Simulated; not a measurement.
S_Ca in CaS (Fm-3m) (start: the Ca site; 64-site cell, 2×2×2 shifted sampling). Computed with PBE, PAW (plane waves to 420 eV). Total energies of the localised charge states, counted from that of charge +2, and their image corrections (point charge with alignment); the host's valence-band maximum lies at 5.878 eV on the cells' energy zero and its gap is 2.38 eV.

| charge | moment (μB) | E − E(first) (eV) | correction (eV) |
|---|---|---|---|
| +2 | not spin-polarised | 0.000 | 0.418 |
| +1 | 1.0 | 6.444 | 0.076 |
| 0 | not spin-polarised | 12.890 | 0.000 |
| −1 | 1.0 | 19.572 | 0.194 |

Derive the transition levels above the valence-band maximum and say which of them are thermodynamic.

A level is the Fermi energy at which two charges have equal formation energy: ε(q/q′) = [E(q′) + corr(q′) − E(q) − corr(q)] / (q − q′) − E_VBM.
ε(+2/+1) = [(6.444 + 0.076) − (0.000 + 0.418)] / 1 − 5.878 = 0.22 eV
ε(+1/0) = [(12.890 + 0.000) − (6.444 + 0.076)] / 1 − 5.878 = 0.49 eV
ε(0/−1) = [(19.572 + 0.194) − (12.890 + 0.000)] / 1 − 5.878 = 1.00 eV
Thermodynamic levels at least 0.1 eV inside the gap: (+2/+1) at 0.22 eV; (+1/0) at 0.49 eV; (0/−1) at 1.00 eV. They hold to tenths of an eV in this cell. Charges with a result: +2, +1, 0, −1. Others weren't obtained, and one of them could lie lower, also by skipping a charge. The geometries come from one start. Flagged in the runs: a strain field that reaches the edge of the cell.
